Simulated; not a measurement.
Base system: BeSe in the zinc blende structure (space group F-43m, No. 216; a = 5.129 Å).

Modification: every lattice vector is shortened by 1.23 %; the atoms relax in the strained cell.

Levels (PAW): PBEsol (420 eV, spin-orbit coupling left out); r2SCAN (500 eV, no spin-orbit coupling); HSE06 (420 eV, scalar-relativistic without spin-orbit coupling).

At the geometry relaxed with PBEsol, these levels gave the following band gaps, in shuffled order: (a) 3.36 eV, (b) 2.38 eV, (c) 3.00 eV.

### Question
Match each gap to its level.

### Answer
(a) HSE06; (b) PBEsol; (c) r2SCAN.

Single points use the geometry relaxed with PBEsol. HSE06 gaps are upper bounds (no full band path). No phonon test of stability was made.
